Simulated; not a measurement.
The parent structure is a 12-atom supercell of Pd in the fcc (Cu type) structure (space group Fm-3m, No. 225; a = 3.908 Å) at its relaxed geometry.

Method: r2SCAN (plane waves to 500 eV, PAW, spin-orbit coupling left out).

Before the change:

```
Property    Value
--------  -------
Pressure  0.1 GPa
```

One thing is altered: a neutral Se on a Pd site (arrangement B), atoms relaxed at fixed cell, starting from a slightly rattled geometry.

Tabulated Pauling electronegativity and covalent radius: Pd 2.20, 1.39 Å; Se 2.55, 1.20 Å.

**Question.** What does the calculation give for the largest displacement of a host atom from its site in the perfect cell after the change?

**Answer.** The largest displacement of a host atom from its site in the perfect cell amounts to 0.17 Å.

**Question.** How does this affect the shift of the substituted atom off its lattice site?

**Answer.** The shift of the substituted atom off its lattice site amounts to 0.45 Å.

**Question.** Predict the new pressure.

**Answer.** The pressure grows by 3.45 GPa (0.1 GPa → 3.6 GPa).

In so small a cell the defect repeats every few ångströms: this is an ordered compound, not a dilute defect. All final runs are without spin polarisation. Pd has a high density of states at the Fermi level and may be magnetic at this level. The defect cell is not spin-polarised.

The program is an electronic-structure code.
